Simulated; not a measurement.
The parent structure is ZnGeP2 in the chalcopyrite structure (space group I-42d, No. 122; a = 5.424 Å, c = 10.710 Å). Axes: x, y, z lie along a, b, c of the conventional cell.

One thing is altered: biaxial strain −0.56 %, plane normal [001], relaxed out of plane (Cartesian); in-plane vectors clamped, the third vector and the atoms free.

Levels (PAW, earlier PAW set): PBEsol (420 eV, spin-orbit coupling left out); HSE06 (420 eV, no spin-orbit coupling); PBEsol+SOC (420 eV, spin-orbit coupling included).

One geometry, relaxed with PBEsol, under each level:

The valence-band top lists the three highest levels at Γ (Kramers pairs under SOC), from the VBM.

```csv
level,band gap,lowest conduction level above the VBM at special points,valence-band top at Γ,pressure
PBEsol,1.08 eV,M 1.16 eV; X 1.20 eV; S 1.32 eV; Γ 1.32 eV,"0.00, -0.01, -0.01 eV",0.51 GPa
HSE06,[?],[?],–,–
PBEsol+SOC,1.06 eV,M 1.14 eV; X 1.18 eV; S 1.29 eV; S₀ 1.29 eV,"0.00, -0.01, -0.08 eV",0.50 GPa
```

Question: Give the withheld HSE06 results.

Answer: 
- HSE06, band gap: 1.86 eV
- HSE06, lowest conduction level above the VBM at special points: M 1.96 eV; X 2.10 eV; S 2.12 eV; Γ 2.09 eV

Single points use the geometry relaxed with PBEsol. HSE06 gaps are upper bounds (no full band path). Differences between runs with and without spin-orbit coupling are approximate. Stability against distortions was not tested.
